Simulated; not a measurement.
Start from TaN in the rock salt structure (space group Fm-3m, No. 225).

Space group Fm-3m (No. 225); a = 4.417 Å, b = 4.417 Å, c = 4.417 Å, α = 90.00°, β = 90.00°, γ = 90.00°

| atom | site | symmetry | x | y | z |
|---|---|---|---|---|---|
| N | 4a | m-3m | 0.0000 | 0.0000 | 0.0000 |
| Ta | 4b | m-3m | 0.5000 | 0.5000 | 0.5000 |
(The calculation used a cell of 2 atoms; values per cell refer to that cell.)

Level of theory: PBE, without spin-orbit coupling.

One change was made to it. Results:

The density drops by 8.84 g/cm³, from 15.03 g/cm³ to 6.18 g/cm³; the space group is still Fm-3m (No. 225).

Task: Which change produced these results?
(A) Ta → W
(B) Ta → Nb
(C) Ta → V

Result: C, Ta → V. For comparison, the density in the other runs: Ta → W gives 15.94 g/cm³; Ta → Nb gives 8.22 g/cm³.

A substituted structure can be a hypothetical phase: it was relaxed in the symmetry of its start and not tested for stability. Starting moments died away in a run here; a magnetic solution may still exist. Run without spin polarisation: WN (odd electron count) and NbN.
